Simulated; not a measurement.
**Defect calculation: Cu on the Ta site in epsilon TaN**

Method: PBE, PAW (plane waves to 420 eV). The supercell holds 72 host sites (2×2×3 repeats of a cell of 6 atoms), with a 4×4×4 Γ-centred k-point sampling for the final energies. The relaxation kept the symmetry of the starting site. Site at the start: the Ta(1) site. Spin–orbit coupling is left out, which matters for these heavy elements, and no Hubbard U is applied to the open shells. Each state is the lowest found from its start.

```
charge         moment (μB)  point group  largest move off a lattice site (Å)  above the lowest spin state (eV)
------  ------------------  -----------  -----------------------------------  --------------------------------
0       not spin-polarised          D3h                                 0.05                              0.00
0                      0.0          D3h                                 0.05                              0.00
```

Point groups are those of the whole cell at tolerances of 0.03 and 0.1 Å ("near" where only the looser one holds); none is given for unsettled states.

Starting moments that weren't kept: charge 0 began with 2 μB and ended with 0.0.

Flagged in the runs: a host that isn't quite at rest in this cell.

All states together cost roughly 2.5 core-hours.
